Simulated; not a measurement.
Rh, response to strain

Take Rh in the fcc (Cu type) structure (space group Fm-3m, No. 225; a = 3.832 Å; relaxed with 0.1 eV smearing) as the base. Axes: x, y, z lie along the cube axes.

Strains are applied to the cell and any free atomic positions relax; under biaxial strain the out-of-plane vector relaxes too.

Level of theory: PBE, PAW, 420 eV (no spin-orbit coupling).

Candidates:
(a) biaxial strain +0.42 %, plane normal [111], relaxed out of plane
(b) biaxial strain −1.67 %, plane normal [111], relaxed out of plane
(c) biaxial strain +0.83 %, plane normal [111], relaxed out of plane
(d) biaxial strain +1.67 %, plane normal [111], relaxed out of plane

Question: Order them by out-of-plane strain, lowest first.

Answer: (d) biaxial strain +1.67 %, plane normal [111], relaxed out of plane (-0.88 %), (c) biaxial strain +0.83 %, plane normal [111], relaxed out of plane (-0.44 %), (a) biaxial strain +0.42 %, plane normal [111], relaxed out of plane (-0.22 %), (b) biaxial strain −1.67 %, plane normal [111], relaxed out of plane (+0.92 %)

Stability against distortions was not tested. All final runs are without spin polarisation. Rh lies near a magnetic instability that expansion can trigger; it was not tested.
